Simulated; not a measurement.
## A computed series for KNbO3: response to strain

Consider KNbO$_{3}$ (space group P4mm, No. 99).

```yaml
crystal:
  lattice:
    - [3.99203, 0.00000, 0.00000]
    - [0.00000, 3.99203, 0.00000]
    - [0.00000, 0.00000, 4.22854]
  atoms:
    - { symbol: Nb, position: [0.50000, 0.50000, 0.45902] }
    - { symbol: K, position: [0.00000, 0.00000, 0.94140] }
    - { symbol: O, position: [0.50000, 0.50000, 0.89232] }
    - { symbol: O, position: [0.50000, 0.00000, 0.40663] }
    - { symbol: O, position: [0.00000, 0.50000, 0.40663] }
```

Cartesian axes are those of the cell as printed.

Strains are applied to the cell and any free atomic positions relax; under stress the whole cell relaxes.

Method: PBE, PAW, cutoff 420 eV, without spin-orbit coupling, earlier PAW set.

Notes on the quantities. pressure: mean of the normal stresses, compression positive; energy relative to the base: free energy F.

```csv
case,pressure,energy relative to the base,gap character,band gap,smallest direct gap
base,0.00 GPa,0 meV/atom,"indirect, A → Γ",1.60 eV,2.48 eV
isotropic strain −0.28 %,[?],+0.4 meV/atom,"indirect, A → Γ",1.61 eV,[?]
isotropic strain +0.38 %,-1.39 GPa,+0.7 meV/atom,"indirect, A → Γ",1.58 eV,[?]
isotropic strain +5.01 %,-12.51 GPa,[?],"indirect, A → Γ",1.34 eV,2.10 eV
uniaxial strain ε_yy = +0.73 %,-1.12 GPa,+0.7 meV/atom,"indirect, R → Γ",1.58 eV,2.44 eV
"uniaxial stress, 2 GPa compression along z",–,+2.0 meV/atom,"indirect, A → Γ",1.57 eV,2.42 eV
tensor shear ε_xy = −1.14 %,0.02 GPa,+2.0 meV/atom,"indirect, T → Γ",1.59 eV,2.38 eV
```

Task: What belongs in the blanks?

Result: 
- isotropic strain −0.28 %, pressure: 1.08 GPa
- isotropic strain −0.28 %, smallest direct gap: 2.50 eV
- isotropic strain +0.38 %, smallest direct gap: 2.45 eV
- isotropic strain +5.01 %, energy relative to the base: +97 meV/atom

Stability under load was not tested beyond the relaxation. This is not the structure that KNbO3 has at room temperature and ambient pressure. k-point labels follow each cell's own Brillouin zone.
